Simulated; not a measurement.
Effect of uniaxial strain ε_yy = +2.02 % on MoS2

The reference is MoS$_{2}$ in the 3R-MoS2 type structure (space group R3m, No. 160; layered, stacked along the Cartesian z axis).

```xyz
3
Lattice="1.5766 0.9103 5.9979 -1.5766 0.9103 5.9979 0.0000 -1.8205 5.9979" Properties=species:S:1:pos:R:3 pbc="T T T"
Mo     0.0000     0.0000     0.0003
S      0.0000     0.0000    13.5588
S      0.0000     0.0000    10.4319
```

Cartesian axes are those of the cell as printed.

Now apply this change: the cell is stretched by 2.02 % along y with no lateral relaxation; the atoms relax in the strained cell.

All numbers come from PBE-D3(BJ), no spin-orbit coupling, earlier PAW set. k-mesh 12×12×12 (Γ-centred); smearing 0.05 eV (Fermi–Dirac).

The space group becomes Cm (No. 8) (base: R3m (No. 160)) and the shortest interatomic distance goes up by 0.0055 bohr (4.534 bohr → 4.539 bohr). The energy rises by 4.9 meV/atom and the pressure (mean of the normal stresses, compression positive) goes from zero to -1.93 GPa. The band gap hardly moves (0.77 eV against 0.76 eV) and the gap character amounts to indirect, A → Γ–C (56 % along). The smallest direct gap drops by 0.12 eV to 1.65 eV and the electron mass is 0.64 mₑ along x, 0.91 mₑ along y, 0.57 mₑ along z (off the special points). The largest internal atomic displacement comes out as 0.010 Å and the stress (xx, yy, zz, yz, xz, xy; compression positive) comes out as (-1.10, -4.41, -0.28, 0.11, 0.00, 0.00) GPa.

Final structure:

```
CELL_PARAMETERS angstrom
      1.57661     0.92864     5.99789
     -1.57661     0.92864     5.99789
      0.00000    -1.85729     5.99789
ATOMIC_POSITIONS crystal
  Mo 0.99925 0.99925 0.00155
  S  0.75326 0.75326 0.75242
  S  0.58079 0.58079 0.57933
```

Masses are band curvatures over ±0.01 Å⁻¹ around the edge. Stability against distortions was not tested. k-point labels follow each cell's own Brillouin zone.
